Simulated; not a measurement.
# MgO in the rock salt structure (space group Fm-3m, No. 225)

```yaml
crystal:
  lattice:
    - [0.00000, 2.12722, 2.12722]
    - [2.12722, 0.00000, 2.12722]
    - [2.12722, 2.12722, 0.00000]
  atoms:
    - { symbol: O, position: [0.00000, 0.00000, 0.00000] }
    - { symbol: Mg, position: [0.50000, 0.50000, 0.50000] }
```

Method: PBE (PAW; 420 eV plane waves; spin-orbit coupling left out), earlier PAW set. k-mesh 13×13×13 (Γ-centred); smearing 0.05 eV (Fermi–Dirac).

| Quantity | Result |
|---|---|
| Volume per atom | 9.63 Å³ |
| Density | 3.48 g/cm³ |
| Band gap | 4.46 eV, direct at Γ |
| Electron mass (principal values) | 0.34 mₑ |
| Hole mass (degenerate bands, along [100]) | 0.38, 2.2, 2.2 mₑ |
| Lowest conduction-band minima above the VBM | Γ 4.46 eV |
| Total energy | -1247.070 eV/atom (σ→0; compares only within this code and set-up) |

Effective masses come from finite differences of ±0.01 Å⁻¹. One number stands for values within 4 % of each other. Gaps are read on the SCF mesh and a high-symmetry path. Whether these cells are dynamically stable was not tested.
